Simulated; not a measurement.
## Nb, alloy series

The parent structure is Nb in the bcc (W type) structure (space group Im-3m, No. 229; a = 3.310 Å).

The other end (x = 1) is Y in the bcc (W type) structure (space group Im-3m, No. 229; the high-temperature phase of Y, which is hcp at ambient conditions): 33.00 Å³/atom, gap zero.

Y replaces a fraction x of Nb; each row is one arrangement (x, atoms in the cell, starting space group or random), fully relaxed.

Calculations: PBE, PAW, 420 eV (scalar-relativistic without spin-orbit coupling).

Candidates:
(a) x(Y) = 0.5, 4 atoms, Cmme
(b) x(Y) = 0.75, 4 atoms, Cmmm
(c) x(Y) = 0.667, 3 atoms, P-3m1
(d) x(Y) = 0.75, 4 atoms, Immm

Base values:

```
Property            Value
---------------  --------
Volume per atom  18.13 Å³
```

Order them by volume per atom, highest first.

(b) x(Y) = 0.75, 4 atoms, Cmmm (28.09 Å³), (d) x(Y) = 0.75, 4 atoms, Immm (27.40 Å³), (c) x(Y) = 0.667, 3 atoms, P-3m1 (25.80 Å³), (a) x(Y) = 0.5, 4 atoms, Cmme (24.49 Å³)

All four started from bcc lattices, but (b) and (d) relaxed to distorted fcc-like arrangements (P4/mmm and I4/mmm), so their volumes are not those of bcc alloys. These are small ordered cells, not random alloys; other orderings at the same x differ. Stability against distortions to lower symmetry was not tested. The final runs are not spin-polarised. An odd electron count without spin: Y2Nb.
